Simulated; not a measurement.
A junction of AlAs and InP (zinc blende or diamond type) with the (110) plane, the lattice of AlAs, plain interfaces has a valence offset of +0.38 eV and a conduction offset of -0.54 eV (InP less AlAs; cell of 7/7 layers).

Plane-wave PAW runs of the program at 420 eV without spin–orbit coupling: superlattices relaxed at PBE give the line-up of the potential, and HSE06 the edges of the strained bulks, on coarser meshes and at the points of PBE's edges. Conduction edges are the lowest valleys, and lattices are PBE's, which mostly lie over measured ones. Materials are held in the type named, stable or not, and perovskites are cubic and untilted by symmetry.

The pair is picked from cases where an offset moves by 0.05 eV or more; larger jumps than 0.2 eV per 1 % of strain, or 0.6 eV, are left out as doubtful line-ups.

Problem. How do they change on going to the (111) plane (cell of 4/5 layers)? This cell has As–In bonds at one interface and P–Al bonds at the other, so its offsets are means over two unlike interfaces.

Solution. The valence offset stays within 0.05 eV, at +0.42 eV, and the conduction offset moves by +0.07 eV to -0.47 eV.
